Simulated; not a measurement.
SiS2 (Ibam, No. 72), treated with LDA (plane waves, PAW).

Numerical settings: plane-wave cutoff 500 eV, 10×10×10 k mesh, gaussian smearing 0.02 eV, scalar-relativistic PAW data made under PBE.

Cell (relaxed at this level):

```
S2Si
1.0
   -2.86187     4.34142     2.75319
    2.86187    -4.34142     2.75319
    2.86187     4.34142    -2.75319
Si S
2 4
Direct
  0.75000   0.75000   0.00000
  0.25000   0.25000   0.00000
  0.87290   0.79186   0.66476
  0.12710   0.20814   0.33524
  0.62710   0.29186   0.91896
  0.37290   0.70814   0.08104
```

What does this level give for the band gap?


band gap: 2.46 eV (on the SCF k mesh)

Note: the volume lies 7 % below that of the published cell.
